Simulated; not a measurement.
Consider a periodic stack without vacuum, rock-salt TiN (1 1 1) on 4H silicon carbide (0 0 1) (film strained to the substrate, faces as cut): substrate slab Si8C8, film N4Ti4, surface cells [[0, 1], [-1, 0]] and [[0, -1], [1, -1]], film strained by +3.0 and +3.0 %, faces Si/C and N/Ti as cut (like faces can put a slab off its formula). Its start:

```yaml
crystal:
  lattice:
    - [3.09409, 0.00000, -0.01935]
    - [1.54704, 2.67956, 0.04224]
    - [0.31649, 0.63210, 30.80056]
  atoms:
    - { symbol: Si, position: [0.97827, 0.07091, 0.10792] }
    - { symbol: Si, position: [0.96050, 0.00524, 0.27241] }
    - { symbol: Si, position: [0.30354, 0.36467, 0.19012] }
    - { symbol: Si, position: [0.66507, 0.80684, 0.02742] }
    - { symbol: C, position: [0.96917, 0.04052, 0.16917] }
    - { symbol: C, position: [0.95859, 0.99532, 0.33395] }
    - { symbol: C, position: [0.29190, 0.34668, 0.25177] }
    - { symbol: C, position: [0.64218, 0.74717, 0.08795] }
    - { symbol: Si, position: [0.97478, 0.96623, 0.43677] }
    - { symbol: Si, position: [0.04239, 0.88603, 0.59944] }
    - { symbol: Si, position: [0.33686, 0.26623, 0.51862] }
    - { symbol: Si, position: [0.62827, 0.65426, 0.35470] }
    - { symbol: C, position: [0.99756, 0.94244, 0.49834] }
    - { symbol: C, position: [0.15092, 0.79833, 0.66004] }
    - { symbol: C, position: [0.37087, 0.22852, 0.58069] }
    - { symbol: C, position: [0.63710, 0.64104, 0.41628] }
    - { symbol: N, position: [0.30325, 0.69651, 0.69745] }
    - { symbol: N, position: [0.64390, 0.99520, 0.77397] }
    - { symbol: N, position: [0.99947, 0.27786, 0.85186] }
    - { symbol: N, position: [0.34639, 0.55896, 0.92963] }
    - { symbol: Ti, position: [0.96464, 0.35120, 0.73956] }
    - { symbol: Ti, position: [0.32193, 0.63788, 0.81382] }
    - { symbol: Ti, position: [0.67508, 0.91939, 0.89028] }
    - { symbol: Ti, position: [0.01673, 0.19892, 0.96579] }
```

The start was prepared with a machine-learned potential, and the result is one local minimum, with the in-plane cell held and forces under 0.04 eV/Å; the film can end far from its bulk form.

These are PBE (plane waves to 420 eV, PAW) values and carry that method's errors. No spin–orbit coupling; the runs are not spin-polarised; PBE gaps are too small against experiment. Its k-point mesh 12×12×1, Fermi–Dirac width 0.05 eV.

### Question
Predict the relaxed interface.

### Answer
| Item | Value |
|---|---|
| interface area | 8.3 Å² |
| period | 31.15 Å |
| gaps between the outermost planes at the two interfaces | 1.23 and 1.89 Å |
| Si–Ti contacts across the interfaces within 1.22 times the sum of covalent radii | 3, mean 2.60 Å |
| C–N contacts across the interfaces within 1.22 times the sum of covalent radii | 1, mean 1.23 Å |
| estimate of the barrier | withheld, since the two interfaces are unlike |
| slope of the mean potential energy in the substrate | +1.3 MV/cm × e |
